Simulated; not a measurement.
# Ta: tensor shear ε_yz = −0.86 %

Consider Ta in the bcc (W type) structure (space group Im-3m, No. 229; a = 3.320 Å; relaxed with 0.1 eV smearing). Axes: x, y, z lie along the cube axes.

One thing is altered: a pure shear with ε_yz = ε_zy = -0.0086; the atoms relax in the strained cell.

Computed with PBE, no spin-orbit coupling. k-mesh 28×28×28 (Γ-centred); smearing 0.1 eV (Fermi–Dirac).

The volume per atom stays 18.30 Å³ and the space group goes from Im-3m (No. 229) to Fmmm (No. 69). The energy increases by 1.2 meV/atom and the pressure (mean of the normal stresses, compression positive) remains 0.0 GPa. The band gap remains zero and the stress (xx, yy, zz, yz, xz, xy; compression positive) amounts to (0.1, 0.0, 0.0, 1.2, 0.0, 0.0) GPa.

Final structure:

```
Ta
1.0
   -1.66023     1.64595     1.64595
    1.66023    -1.67451     1.67451
    1.66023     1.67451    -1.67451
Ta
1
Cartesian
  0.00000   0.00000   0.00000
```

Whether these cells are dynamically stable was not tested. The final runs are not spin-polarised.
